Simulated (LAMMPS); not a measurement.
Molecular dynamics of a melt of CdS (wurtzite), 1800 atoms, cooled from 2620 K to 300 K at 1e+14 K/s, at zero pressure.

Method: classical MD, pair style sw, file CdTeZnSeHgS0.sw; code LAMMPS.

Task: Predict the energy above the crystal at 0 K, the density, the coordination number of Cd by S, the coordination number of S by S.

Result: energy above the crystal at 0 K: 0.457 eV/atom; density: 4.16 g/cm³ (one sample); coordination number of Cd by S: 3.21 (counted to 3.18 Å); coordination number of S by S: 0.96 (counted to 3.42 Å).

Caution: at ambient pressure real CdS sublimes or decomposes before or as it melts, so this liquid, and the glass at 300 K that it cools to, are the model's. The S–S neighbours counted here lie near 2.94 Å, far longer than a real S–S covalent bond, so their number is no guide to the bonding in real amorphous CdS.
